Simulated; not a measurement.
A structure of GaS on MoTe2 (MoTe2 trigonal-prismatic (1H); layers strained to one cell) off equilibrium:

```yaml
crystal:
  lattice:
    - [3.50361, 0.00000, 0.00000]
    - [-1.75181, 3.03422, 0.00000]
    - [0.00000, 0.00000, 29.36000]
  atoms:
    - { symbol: Te, position: [0.66667, 0.33333, 0.30654] }
    - { symbol: Mo, position: [0.33333, 0.66667, 0.36819] }
    - { symbol: Te, position: [0.66667, 0.33333, 0.42984] }
    - { symbol: S, position: [0.66667, 0.33333, 0.53542] }
    - { symbol: Ga, position: [0.33333, 0.66667, 0.57255] }
    - { symbol: Ga, position: [0.33333, 0.66667, 0.65634] }
    - { symbol: S, position: [0.66667, 0.33333, 0.69346] }
```

The numbers are results of PBE+D3(BJ) (plane waves to 420 eV, PAW), not measurements. No spin–orbit coupling; the runs are not spin-polarised. Its k-point mesh 9×9×1, Fermi–Dirac width 0.01 eV. A dipole correction is on.

**Question.** What forces act on the atoms (eV/Å, in the order given)?

**Answer.** 
```csv
atom,Fx,Fy,Fz
Te1,0.000,0.000,-0.082
Mo2,0.000,0.000,-0.116
Te3,0.000,0.000,-0.710
S4,0.000,0.000,0.245
Ga5,0.000,0.000,0.715
Ga6,0.000,0.000,-0.482
S7,0.000,0.000,0.431
```
